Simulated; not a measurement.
Cell and atoms of amorphous hafnia (Hf18O36):

```yaml
crystal:
  lattice:
    - [8.81930, 0.00000, 0.00000]
    - [0.00000, 8.81930, 0.00000]
    - [0.00000, 0.00000, 8.81930]
  atoms:
    - { symbol: Hf, position: [0.62556, 0.47996, 0.45984] }
    - { symbol: Hf, position: [0.67791, 0.63724, 0.06369] }
    - { symbol: Hf, position: [0.81047, 0.35216, 0.75887] }
    - { symbol: Hf, position: [0.63735, 0.97444, 0.75667] }
    - { symbol: Hf, position: [0.02135, 0.91413, 0.14873] }
    - { symbol: Hf, position: [0.10624, 0.28324, 0.11435] }
    - { symbol: Hf, position: [0.17903, 0.08049, 0.77576] }
    - { symbol: Hf, position: [0.05681, 0.59758, 0.92739] }
    - { symbol: Hf, position: [0.72077, 0.23788, 0.11714] }
    - { symbol: Hf, position: [0.43612, 0.38880, 0.88432] }
    - { symbol: Hf, position: [0.31989, 0.66076, 0.20473] }
    - { symbol: Hf, position: [0.26805, 0.82902, 0.51386] }
    - { symbol: Hf, position: [0.37556, 0.77193, 0.85334] }
    - { symbol: Hf, position: [0.65834, 0.92785, 0.34399] }
    - { symbol: Hf, position: [0.25878, 0.45182, 0.56002] }
    - { symbol: Hf, position: [0.98241, 0.16823, 0.45422] }
    - { symbol: Hf, position: [0.35558, 0.15883, 0.33336] }
    - { symbol: Hf, position: [0.91349, 0.75159, 0.58699] }
    - { symbol: O, position: [0.16481, 0.79578, 0.29664] }
    - { symbol: O, position: [0.34275, 0.27033, 0.08603] }
    - { symbol: O, position: [0.41730, 0.94282, 0.37114] }
    - { symbol: O, position: [0.38067, 0.60368, 0.42318] }
    - { symbol: O, position: [0.11174, 0.63430, 0.53529] }
    - { symbol: O, position: [0.90311, 0.70560, 0.06654] }
    - { symbol: O, position: [0.39202, 0.00762, 0.85030] }
    - { symbol: O, position: [0.60517, 0.78894, 0.90423] }
    - { symbol: O, position: [0.65368, 0.03898, 0.54402] }
    - { symbol: O, position: [0.57329, 0.13662, 0.24829] }
    - { symbol: O, position: [0.29071, 0.28329, 0.73816] }
    - { symbol: O, position: [0.57060, 0.44257, 0.69882] }
    - { symbol: O, position: [0.20022, 0.78228, 0.01738] }
    - { symbol: O, position: [0.69500, 0.16596, 0.87579] }
    - { symbol: O, position: [0.67917, 0.42314, 0.96068] }
    - { symbol: O, position: [0.72812, 0.69380, 0.46858] }
    - { symbol: O, position: [0.06606, 0.07775, 0.97937] }
    - { symbol: O, position: [0.84450, 0.88868, 0.74422] }
    - { symbol: O, position: [0.15847, 0.84793, 0.72644] }
    - { symbol: O, position: [0.44014, 0.32790, 0.45766] }
    - { symbol: O, position: [0.80372, 0.35031, 0.52112] }
    - { symbol: O, position: [0.43888, 0.58499, 0.01063] }
    - { symbol: O, position: [0.14010, 0.09071, 0.25286] }
    - { symbol: O, position: [0.65567, 0.44921, 0.23538] }
    - { symbol: O, position: [0.45617, 0.79873, 0.64279] }
    - { symbol: O, position: [0.20298, 0.06129, 0.53265] }
    - { symbol: O, position: [0.26249, 0.55431, 0.79611] }
    - { symbol: O, position: [0.90721, 0.26504, 0.23978] }
    - { symbol: O, position: [0.55635, 0.75224, 0.21547] }
    - { symbol: O, position: [0.98057, 0.37449, 0.94116] }
    - { symbol: O, position: [0.89856, 0.57427, 0.75318] }
    - { symbol: O, position: [0.92029, 0.93813, 0.42041] }
    - { symbol: O, position: [0.15106, 0.32837, 0.40375] }
    - { symbol: O, position: [0.98383, 0.20138, 0.68417] }
    - { symbol: O, position: [0.79917, 0.99047, 0.15837] }
    - { symbol: O, position: [0.15966, 0.51070, 0.12724] }
```

Methods: PBE, scalar-relativistic without spin-orbit coupling; r2SCAN, scalar-relativistic without spin-orbit coupling; HSE06, scalar-relativistic without spin-orbit coupling. Neutral PBE cell, which sets geometry, pressure and energy: sampling: a 2×2×2 Γ-centred mesh; Fermi-Dirac width 0.02 eV; no spin polarisation. Exact exchange is cut at the faces of this 9 Å cell, which leaves hybrid gaps a finite-size error.

Preparation: random packing, a CHGNet melt and quench, and a DFT relaxation. O atoms were pushed apart under 1.9 Å during the dynamics, to hinder bonds among them. The hot cell started wider than the set density and was brought back towards it in steps. It is the lowest in DFT energy of 2 quenches. It is a model cell: composition and starting density were chosen by hand, and all elements were melted together. No dispersion term was used. A short ab initio anneal came between quench and relaxation. Its density started from a set value of 8.64 and ended at 9.17 g/cm³. The quench (nominally 480 K/ps over its main leg) was far faster than any real one, so the model tends to hold more defects than a real film. One small periodic cell is one sample of the glass; other quenches scatter about these values. The volume was free in the relaxation, at fixed shape.

Q: Give the pressure, the energy against reference phases and the spacing of the highest filled and lowest empty levels.

A: 
```json
{
 "Pressure on a 2×2×2 Γ-centred mesh": "-0.01 GPa",
 "Largest force and stress component on that mesh (the relaxation ran on the zone centre alone)": "0.20 eV/Å and 2.2 GPa",
 "Energy relative to HfO2 (P2_1/c) (lowest mix at this level among the phases computed, not always the ambient ones)": "0.207 eV/atom",
 "Level gap on a 2×2×2 Γ-centred mesh (PBE)": "3.75 eV",
 "Level gap at the zone centre (PBE)": "3.79 eV",
 "Level gap at the zone centre (r2SCAN)": "4.23 eV",
 "Level gap at the zone centre (HSE06)": "5.31 eV",
 "Distance between the nearest levels spread over more than a fifth of the atoms or a third of the atoms of their main element (six at least) (PBE, zone centre)": "3.93 eV"
}
```

Q: At PBE and the zone centre, how localised are the states just below and above the Fermi level (participation number: the atoms over which a state spreads)?

A: The highest filled state is spread over 4.7 atoms' worth, largest on O27, with weights by element (charge in smoothed Voronoi cells) O 0.95, Hf 0.05. The lowest empty state is spread over 20.7 atoms' worth, largest on Hf11, with weights by element (charge in smoothed Voronoi cells) Hf 0.57, O 0.43.

At PBE the levels at the filled edge of the gap are localised (band-tail or defect states).

Bonds are counted up to Hf-Hf 3.34 Å, Hf-O 2.74 Å, O-O 1.58 Å. Two cations that share two anions don't count as bonded, nor two that share one unless they lie closer than Hf-Hf 3.25 Å.
